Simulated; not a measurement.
The parent structure is PbTe in the rock salt structure (space group Fm-3m, No. 225; a = 6.442 Å). Axes: x, y, z lie along the cube axes.

The values are results of PBEsol/PAW, no spin-orbit coupling, earlier PAW set, not measurements.

Before the change:

The band gap is 0.65 eV.

Perturbation: a free-standing slab of 1 layer (2 atoms, 2 a layer) is cut normal to the z axis, with 15 Å of vacuum and the in-plane cell held at bulk; the forces on this flat layer vanish by symmetry, so the atoms kept their bulk positions, and buckling was not tried.

Q: Estimate the effect on the band gap and gap character.

A: The band gap decreases by 0.30 eV to 0.35 eV; the gap character amounts to direct at X.

With Pb and Te present, leaving out spin-orbit coupling can change the band edges. Whether these cells are dynamically stable was not tested. Labels are those of the standard path for the cell's own space group.
